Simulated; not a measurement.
Take BAs in the zinc blende structure (space group F-43m, No. 216; a = 4.809 Å) as the base. Axes: x, y, z lie along the cube axes.

Calculations: PBE (plane waves to 420 eV, PAW, no SOC), earlier PAW set.

A first run, uniaxial strain ε_xx = +1.28 %, gives secant values C11 ≈ 260 GPa and C12 ≈ 59 GPa from its stress. A second run applies uniaxial stress, 2 GPa tension along z.

Q: What does linear elasticity predict for Young's modulus in the second run, and what does the run give?

A: Linear elasticity: (C11 − C12)(C11 + 2 C12)/(C11 + C12) = 240 GPa. The run gives 240 GPa; any difference comes from nonlinear terms at these strains and numerical noise.

Beyond what the load breaks, stability against distortions was not tested.

The program is a first-principles code.
